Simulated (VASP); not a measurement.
BaF2: transverse stress against strain

BaF2 (fluorite, Fm-3m, 20.723 Å³/atom and stress up to 0.22 GPa in the relaxed cell, cube axes along x, y and z) under an equal strain ε along x and y, with z held. PBE in VASP (plane waves, PAW), 600 eV, 8×8×8 Γ-centred mesh, Gaussian smearing 0.05 eV; ions are relaxed, or left where forces stay under 0.02 eV/Å, within the symmetry of each cell. Stress is positive for a compressed cell.

Here s stands for strain and y for stress zz.

```csv
strain (%),stress zz (GPa)
-3.00,?
-1.50,1.01
-1.00,0.57
-0.50,0.16
0.00,-0.22
0.50,-0.57
1.00,-0.90
1.50,-1.21
```

**Question.** Using a straight line, estimate the missing y at s = -3.00 from the other rows, showing the fit.

**Answer.** Means: s 0, y -0.166. About the means, the sum of products is -5.1650 and the sum of squares of s is 7.0000; the slope is their ratio. Least squares gives y = -0.166 - 0.7379·s. Residuals (row less fit): 0.069, -0.002, -0.043, -0.054, -0.035, 0.004, 0.063; standard error 0.054 (degrees of freedom: 5). The slope gives the elastic constant 2C12 = 74 ± 2 GPa (± standard error of the fit, which holds the terms cut off). At the withheld row, y = -0.166 - 0.7379 × (-3.0) = 2.048 GPa. The calculation gives 2.52 GPa, 0.472 GPa above the prediction (12.7 % of the range of y in the table). The row lies outside the fitted rows, so this is an extrapolation. From the scatter of the fitted rows alone, a prediction at this place has a standard error of 0.085 GPa, so the miss is 5.6 times that.

A polynomial of degree 2 through the 12 other runs of the series gives 2.49 there, so most of the miss is curvature that the fit leaves out. Rows are the converged runs of the series near zero and its far end, less any whose ions stayed unrelaxed beside relaxed ones; series whose fitted rows scatter by over a few per cent of the range, as at a crossing or softening among them, aren't shown in this form. Most that stay on the fit to the last digits aren't either.
